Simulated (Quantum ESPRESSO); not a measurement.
## Sensitivity of a calculation on BN (P6_3mc, 12 atoms in the cell) to its settings

```
CELL_PARAMETERS angstrom
      2.59743     0.00000     0.00000
     -1.29872     2.24944     0.00000
      0.00000     0.00000    12.74547
ATOMIC_POSITIONS crystal
  B  0.00000 0.00000 0.00000
  B  0.00000 0.00000 0.50000
  B  0.66667 0.33333 0.83325
  B  0.33333 0.66667 0.33325
  B  0.66667 0.33333 0.16650
  B  0.33333 0.66667 0.66650
  N  0.00000 0.00000 0.87460
  N  0.00000 0.00000 0.37460
  N  0.66667 0.33333 0.70785
  N  0.33333 0.66667 0.20785
  N  0.66667 0.33333 0.04150
  N  0.33333 0.66667 0.54150
```

Base run A: PBE, PseudoDojo standard norm-conserving (PBE) pseudopotentials in Quantum ESPRESSO, self-consistent single point.

Its settings: ecutwfc = 85 Ry; occupations = smearing; smearing = marzari-vanderbilt; degauss = 0.0073499 Ry; potentials = {B: B.upf, N: N.upf}; K_POINTS = automatic 7 7 2 1 1 1; conv_thr = 1e-10 Ry.

The starting cell was generated: these elements placed on a structure prototype, without a prior relaxation; it need not be a known phase or ordering of this composition. Its lattice was rescaled by a random factor within 2.5 % of one. In the base run, with a pressure of about -14 GPa the cell is away from its equilibrium volume at this level. A gap is left out here, as mesh or smearing make it unsure.

ΔF is the free energy per atom less that of run A. A dash stands where there is no value to compare (another energy zero or no entropy term, no result, no spin, no clean gap, or a mesh too coarse for one). Total energies depend on the potentials, the functional and any Hubbard or dispersion term, so they are compared only between runs that share all of them.

Runs:
- B: input_dft: default → rpbe [RPBE]
- C: lattice scaled by 1.015; ecutwfc: 85 Ry → 51 Ry
- D: ecutwfc: 85 Ry → 110 Ry
- E: 1 x 2 x 1 supercell, mesh divided and rounded up; K_POINTS: automatic 7 7 2 1 1 1 → automatic 7 4 2 1 1 1
- F: ecutrho: default → 340 Ry
- G: nbnd: default → 28
- H: K_POINTS: automatic 7 7 2 1 1 1 → automatic 19 19 4 1 1 1
- I: conv_thr: 1e-10 Ry → default
- J: mixing_beta: default → 0.1
- K: input_dft: default → vdw-df-obk8 [optB88-vdW]
- L: occupations: smearing → tetrahedra; smearing: marzari-vanderbilt → default; degauss: 0.0073499 Ry → default

```csv
run,ΔF (meV/atom),pressure (GPa),largest force (eV/Å),k-points,valence electrons
A,0.00,-14.35,0.218,16,48
B,–,-12.53,0.217,16,48
C,195.4,-46.98,0.184,16,48
D,-0.24,-14.36,0.218,16,48
E,-0.03,-14.35,0.219,28,96
F,0.00,-14.35,0.218,16,48
G,0.00,-14.35,0.218,16,48
H,0.08,-14.35,0.218,200,48
I,0.00,-14.30,0.219,16,48
J,0.00,-14.35,0.218,16,48
K,–,-11.99,0.229,16,48
L,0.00,-14.35,0.218,16,48
```

Run B against A: The pressure goes from -14.35 to -12.53 GPa and the largest force hardly changes (0.218 to 0.217 eV/Å).

Run C against A: The free energy rises by 195 meV/atom, the pressure goes from -14.35 to -46.98 GPa and the largest force goes from 0.218 to 0.184 eV/Å.

Run I against A: The free energy stays essentially unchanged (within 1 meV/atom), the pressure hardly changes (-14.35 to -14.30 GPa) and the largest force moves little (0.218 to 0.219 eV/Å).
